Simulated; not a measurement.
# Unnamed-code run on Rb₂ZnF₄ (I4mm, 7 atoms in the cell): self-consistent single point

Method of the run: PBEsol, default PAW files made with PBE (plane waves; the unnamed code).

Input as run:

Unnamed-code input:
```yaml
# Rb2ZnF4
crystal:
  lattice:
    - [-2.06758900, 2.06758900, 6.86179400]
    - [2.06758900, -2.06758900, 6.86179400]
    - [2.06758900, 2.06758900, -6.86179400]
  atoms:
    - { symbol: Rb, position: [0.35663300, 0.35663300, 0.00000000] }
    - { symbol: Rb, position: [0.64701000, 0.64701000, 0.00000000] }
    - { symbol: Zn, position: [0.00000000, 0.00000000, 0.00000000] }
    - { symbol: F, position: [0.14774000, 0.14774000, 0.00000000] }
    - { symbol: F, position: [0.85226000, 0.85226000, 0.00000000] }
    - { symbol: F, position: [0.50000000, 0.00000000, 0.50000000] }
    - { symbol: F, position: [0.00000000, 0.50000000, 0.50000000] }
basis:
  ecutwfc: 420.0
kpoints:
  mp_grid: { grid: [5, 5, 5] }
hamiltonian:
  xc: pbesol
  pseudopotentials: { kind: paw }
scf:
  occupations: { method: fixed }
output:
  forces: true
  eigenvalues: true
  stress: true
```

Log, with long lists cut:

```
WARN dft: RAYON_NUM_THREADS=1 ignored (pool sized by the plan → 1); use --threads N
basis.fft_grid_basis auto: the FFT boxes are laid along the combinations [[1, 0, 1], [0, 1, 1], [0, 0, 1]] of the cell's own vectors, 4.135, 4.135 and 7.459 Å …
Pseudopotentials: kind: paw
Pseudopotential: Rb, paw, valence charge 9
Pseudopotential: Zn, paw, valence charge 12
Pseudopotential: F, paw, valence charge 7
Crystal: 7 atoms, lattice volume = 117.335 Å³
Basis set: ecut = 420 eV, 2275 PW (Γ), FFT grids on a1+a3, a2+a3, a3, exchange–correlation on 60×60×100 points (8 copies of the dense FFT grid, shifted against one another)
Bands: 36, of which v1, the nominal top of the filled ones, is band 29 counted from 1 (28 counted from 0)
Symmetry: 8 space group operations
Space group: I4mm (ITA 107), of the structure as read, at distance tolerance 4.9e-5 Å
k-points: 18 of 125 (time reversal used)
PAW frozen core: Rb, regenerated for the run's functional, and the local potential with it
PAW frozen core: Zn, regenerated for the run's functional, and the local potential with it
PAW frozen core: F, regenerated for the run's functional, and the local potential with it
Initial density: superposition of atomic densities (neutral atoms: chi_scale 0, normalization atom), corrected by the library's trained network
Initial wavefunctions: pseudopotential atomic-orbital guess
Eigensolver: davidson
Functional: x = pbesol(κ = 0.804, μ = 0.12345679012345678), c = pbesol(β = 0.046)
SCF iter   1: F=—  HF=-12923.694469 eV  |F-HF|=—  |Δ(HF+E_count)|=         —  Δρ=1.25e-2  dr2=1.16e-1  ethr=1.77e-3  ⟨swp⟩=5.0  Hψ=2586  notcnv=0  defer=85
all-band conjugate gradients solve this SCF's bands
preconditioner: auto → Resta (q_TF=auto, 2.426 Å⁻¹)
SCF iter   2: F=—  HF=-12923.661503 eV  |F-HF|=—  |Δ(HF+E_count)|=   3.30e-2  Δρ=2.48e-3  dr2=2.64e-3  ethr=2.00e-4  ⟨swp⟩=2.0  Hψ=1306  notcnv=0  defer=89
SCF iter   3: F=—  HF=-12923.661227 eV  |F-HF|=—  |Δ(HF+E_count)|=   2.76e-4  Δρ=8.29e-4  dr2=5.15e-4  ethr=4.55e-6  ⟨swp⟩=2.0  Hψ=1097  notcnv=0  defer=90
SCF iter   4: F=—  HF=-12923.661439 eV  |F-HF|=—  |Δ(HF+E_count)|=   2.12e-4  Δρ=4.50e-4  dr2=1.36e-4  ethr=8.88e-7  ⟨swp⟩=2.0  Hψ=1060  notcnv=0  defer=90
SCF iter   5: F=—  HF=-12923.661396 eV  |F-HF|=—  |Δ(HF+E_count)|=   4.26e-5  Δρ=7.64e-5  dr2=3.58e-6  ethr=2.34e-7  ⟨swp⟩=2.0  Hψ=917  notcnv=0  defer=51
SCF iter   6: F=—  HF=-12923.661408 eV  |F-HF|=—  |Δ(HF+E_count)|=   1.15e-5  Δρ=4.44e-5  dr2=1.47e-6  ethr=6.17e-9  ⟨swp⟩=2.0  Hψ=1133  notcnv=0  defer=40
SCF iter   7: F=—  HF=-12923.661407 eV  |F-HF|=—  |Δ(HF+E_count)|=   3.27e-7  Δρ=1.27e-5  dr2=1.33e-7  ethr=2.53e-9  ⟨swp⟩=2.2  Hψ=1034  notcnv=0  defer=41
SCF iter   8: F=-12923.661407 eV  HF=-12923.661407 eV  |F-HF|=1.04e-8  |Δ(HF+E_count)|=   3.16e-8  Δρ=2.45e-6  dr2=6.42e-9  ethr=1.72e-10  ⟨swp⟩=11.7  Hψ=3285  notcnv=0
SCF 1 converged in 8 iterations: F = -12923.661407 eV  dr2 = 6.42e-9
SCF converged after 8 iterations
Free energy (F): -12923.661407 eV
Harris-Foulkes:  -12923.661407 eV  (|F-HF|=1.04e-8)
Internal energy: -12923.661407 eV  (E = F + TS)
E sigma→0 (E₀):  -12923.661407 eV
Fermi energy:    3.299252 eV
--- Per-component energies (eV) ---
  E_band       = -228.904110
  E_kinetic    = 1342.834709
  E_local      = -6032.264465  (includes V_loc(G=0)·N_el)
  E_nonlocal   = 1269.742966
  E_hartree    = 2336.067020
  E_xc         = -709.050515
  E_vxc        = -731.363369  (∫ρ·V_xc dr)
  E_paw        = -7712.351502  (= ΣΔE_a)
  E_vpaw       = -749.996556  (= ΣTr[D̂ρ^β])
  E_aug_tail   = 0.007782  (compensation charges beyond the density's cutoff)
  E_ewald      = -3419.861870
  E_core_change = 1.214467  (= ΣΔE_core)
  E_smearing   = -0.000000  (= −TS)
  E_closure    = -0.000000  (closes the sum)
  Σ components = -12923.661407   (vs F -12923.661407, Δ=0.00e0)
--- Forces (eV/Å), atoms counted from 1 ---
  atom   1  Rb    -0.00000000     0.00000000    -0.05508996
  atom   2  Rb     0.00000000    -0.00000000    -0.04727504
  atom   3  Zn    -0.00000000     0.00000000     0.03808296
  atom   4  F      0.00000000    -0.00000000    -0.07759307
  atom   5  F     -0.00000000    -0.00000000     0.10837726
  atom   6  F      0.00000000    -0.00000000     0.01674597
  atom   7  F      0.00000000     0.00000000     0.01674597
  max |Σ_I F_I| component: 5.91e-6 eV/Å
--- Stress (GPa, compression-positive) ---
       -0.300512       0.000000      -0.000000
        0.000000      -0.300512      -0.000000
       -0.000000      -0.000000      -0.967509
  P = ⅓ Tr σ = -0.5228 GPa (-5.228 kbar)
  The stress holds the Pulay correction. Without it, at fixed plane waves, as pw.x and ABINIT print it: P = -1.0042 GPa
--- Band table (eV; the first three rows and the last of 18) ---
  k-point 0: bands = ["-20.1705", "-20.0526", "-17.4300", "-17.0380", "-16.5394", "-16.4998", "-4.4954", "-4.2072", "-4.2072", "-4.1550", "-4.1550", "-4.0792", "-0.4933", "-0.1303", "-0.1303", "0.1466", "0.1466", "0.2564", "0.5315", "0.5530", [...]
  k-point 1: bands = ["-20.1225", "-20.0393", "-17.3580", "-17.0914", "-16.5575", "-16.5249", "-4.5396", "-4.3747", "-4.2288", "-4.2050", "-4.1189", "-4.0179", "-0.9226", "-0.8175", "-0.5274", "-0.1451", "-0.0039", "0.0084", "0.8184", "1.4213", [...]
  k-point 2: bands = ["-20.0547", "-20.0256", "-17.2185", "-17.1759", "-16.5816", "-16.5368", "-4.6310", "-4.5791", "-4.4005", "-4.3936", "-4.2947", "-4.0952", "-1.8583", "-1.3253", "-0.5921", "-0.3331", "-0.1944", "-0.1449", "1.1796", "1.7316", [...]
  k-point 17: bands = ["-20.1016", "-20.0888", "-17.4050", "-17.0682", "-16.5423", "-16.5088", "-4.4142", "-4.3011", "-4.2451", "-4.1864", "-4.1561", "-4.0402", "-0.8560", "-0.5530", "-0.1267", "-0.0830", "0.1181", "0.1791", "0.9005", "0.9410", [...]
```

The run converged in 8 iterations.

The starting cell comes from a database of computed structures (which also holds hypothetical and non-ambient phases and stackings), without a prior relaxation at this level. Its lattice was rescaled by up to half a per cent. One atom was moved a little off its site on purpose. The unnamed code's pressure includes its estimate of the finite-basis (Pulay) stress.
